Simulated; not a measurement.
# Pr (space group P6_3/mmc, No. 194; ferromagnetic)

```cif
data_Pr4
_chemical_formula_sum 'Pr4'
_space_group_name_H-M_alt 'P63/mmc'
_space_group_IT_number 194
_space_group_name_Hall '-P 6c 2c'
_cell_length_a 3.21264
_cell_length_b 3.21264
_cell_length_c 10.52877
_cell_angle_alpha 90.000
_cell_angle_beta 90.000
_cell_angle_gamma 120.000
loop_
_atom_site_label
_atom_site_type_symbol
_atom_site_symmetry_multiplicity
_atom_site_Wyckoff_symbol
_atom_site_fract_x
_atom_site_fract_y
_atom_site_fract_z
_atom_site_occupancy
Pr1 Pr 2 a 0.00000 0.00000 0.00000 1
Pr2 Pr 2 c 0.33333 0.66667 0.25000 1
```

Calculations: PBEsol, no SOC, earlier PAW set. k-mesh 17×17×5 (Γ-centred); smearing 0.05 eV (Fermi–Dirac).

```yaml
volume_per_atom: 23.53 Å³
density: 9.95 g/cm³
magnetic_state: ferromagnetic
total_energy: -6841.599 eV/atom (σ→0; compares only within this code and set-up)
```

Other magnetic orders, which the real material may have, were not ruled out. Open 4f shells without U are poorly described, and the f state was not checked. PBEsol lets the 4f electrons take part in bonding here, so this double-hcp cell comes out far smaller and denser than real Pr at ambient pressure. No phonon test of stability was made.
